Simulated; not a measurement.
# Effective masses and thermopower of ZrPbO3 (Amm2)

Given:

```xyz
5
Lattice="4.1152 0.0000 0.0000 0.0000 2.9310 2.9975 0.0000 -2.9310 2.9975" Properties=species:S:1:pos:R:3 pbc="T T T"
Zr     2.0576     0.0000     3.0432
Pb     0.0000     0.0000     5.6968
O      2.0576    -1.5609     1.7720
O      2.0576     1.5609     1.7720
O      0.0000     0.0000     3.3449
```

Level of theory: PBEsol with spin-orbit coupling, rigid bands (plane waves, PAW). Geometry: cell and atoms relaxed with PBEsol.

The band gap is 2.34 eV, the electron conductivity mass (300 K, dilute) is 0.53 (x), 0.35 (y), 0.41 (z) mₑ and the hole conductivity mass (300 K, dilute) is 0.39 (x), 1.07 (y), 0.93 (z) mₑ. The effective density of states N_c (300 K) is 1.4e19 cm⁻³, the effective density of states N_v (300 K) is 1.5e19 cm⁻³ and the density-of-states mass, electrons comes out as 0.68 mₑ. The density-of-states mass, holes is 0.69 mₑ. The Seebeck coefficient, n-type 1e19 cm⁻³, 300 K comes out as -243 μV/K and the best n-type power factor at 300 K for τ = 10 fs (best axis; densities from 1e16 to 1e21 cm⁻³ tried, whether or not they can be reached) comes out as 5.7 μW/(cm·K²) at 3e19 cm⁻³. The Seebeck coefficient, p-type 1e19 cm⁻³, 300 K is 252 μV/K.

Rigid bands; masses and Seebeck coefficients take one relaxation time τ for all states and one kind of carrier; polarons and phonon drag are left out.

Formula and space group known from diffraction (Crystallography Open Database), not checked to be the room-temperature form: ZrPbO3 (Amm2).
